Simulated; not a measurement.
PbTiO3: O → S

The reference is PbTiO$_{3}$ in the cubic perovskite structure (space group Pm-3m, No. 221; a = 3.919 Å).

It is then changed as follows: S takes the place of O on all its sites; the structure is relaxed again.

Computed with PBEsol, without spin-orbit coupling. Settings: 10×10×10 k-points, 0.05 eV Fermi–Dirac smearing, for the changed cell.

The volume per atom rises by 8.78 Å³ to 20.82 Å³ and the density shrinks by 2.76 g/cm³ (8.36 g/cm³ → 5.60 g/cm³). The lattice parameter a grows by 78.5 pm to 470.4 pm and the shortest interatomic distance grows by 39.2 pm (196.0 pm → 235.2 pm). The band gap goes from 1.57 eV to zero.

Spin-orbit coupling, missing from the scalar runs, can matter with Pb. No phonon test of stability was made. As relaxed here, TiPbS3 is a hypothetical phase, not in the database extracts checked. The final runs are not spin-polarised. Many cubic perovskites are stable only at high temperature; tilts and polar distortions were not tested. TiPbS3 has a high density of states at the Fermi level and may be magnetic at this level. This is not the structure that PbTiO3 has at room temperature and ambient pressure.
